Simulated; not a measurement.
Base system: YN in the rock salt structure (space group Fm-3m, No. 225; a = 4.8957 Å). Axes: x, y, z lie along the cube axes.

The values are results of r2SCAN (plane waves to 500 eV, PAW, spin-orbit coupling left out), not measurements.

Before the change:

```
Item                         Result
------------  ---------------------
Valley order  X along ⟨100⟩ 0.58 eV
```

It is then changed as follows: uniaxial stress, 0.5 GPa tension along x; all other stress components relax to zero.

Task: Predict the new strain response and valley order.

Result: The strain response (xx, yy, zz) amounts to (+0.17, −0.03, −0.03) %; the valley order (the lowest conduction-band minima on the path, energy above the VBM, named in the base's zone) goes from X along ⟨100⟩ 0.58 eV to X along [010] and, equivalent by symmetry, [001] 0.58 eV; X along [100] 0.58 eV. The load splits the valleys by less than 0.01 eV, with [010] and [001] the lower.

The levels and masses belong to the bands next to the band gap. Beyond what the load breaks, stability against distortions was not tested.

The program is a first-principles code.
